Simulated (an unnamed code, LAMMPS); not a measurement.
# Si well of 16 atomic layers along [001] in random Si0.8Ge0.2, interfaces graded over 4 layers

Cell 16.58 × 16.58 × 54.94 Å, Si625Ge95, 720 atoms. Prepared with Tersoff's 1989 multicomponent potential (SiCGe.tersoff) (LAMMPS): minimisation of the atoms in this fixed cell, which is under about 2.7 GPa of tension with that potential, so differences in lattice constant don't show below. 

From that structure, the atoms were moved for 2 relaxation steps in the fixed cell with PBE, support functions at accuracy medium on the grid of 370 eV run with the unnamed code. Basis: localised support functions (accuracy medium) on a full density matrix. k-points: zone centre alone; occupations: Fermi-Dirac, 0.010 eV; spin polarisation not allowed. Spin-orbit coupling is left out.

What does DFT change in the classical structure?

The energy falls by 0.2 meV an atom over 2 steps; atoms move by 0.008 Å root mean square, 0.02 Å at most. Forces above 0.02 eV/Å remain on some atoms, so this is a partial relaxation and not the full shift to the DFT minimum.
```json
[
 {"quantity": "4-fold atoms (%)", "classical minimum": "100.0", "after DFT steps": "100.0"},
 {"quantity": "spread of bond angles (°)", "classical minimum": "0.8", "after DFT steps": "0.9"}
]
```
